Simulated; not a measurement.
The starting structures come from a database of crystals and need not be the phases stable at ambient conditions.

 Where the default PAW files enter, the runs use the earlier of the program's two default sets.

Crystal: CsH (Pm-3m, CsCl type, not sure to be the ambient phase, 2 atoms a cell, 27.1 Å³ an atom); both levels run on this one cell.

Complex bands along the normal of (001) by the program (plane waves, PAW, no spin-orbit coupling). r2SCAN gives a gap of 3.17 eV and a slowest mid-gap decay of 0.268 1/Å.

What does PBE give on the same cell, and what does that do to the current through 2 nm?

Gap 2.74 eV, κ = 0.245 1/Å. The mid-gap transmission through 2 nm changes by exp(2 × 20 × (0.268 − 0.245)) = a factor of 2.5 against r2SCAN.

The program is a code for electronic structure.
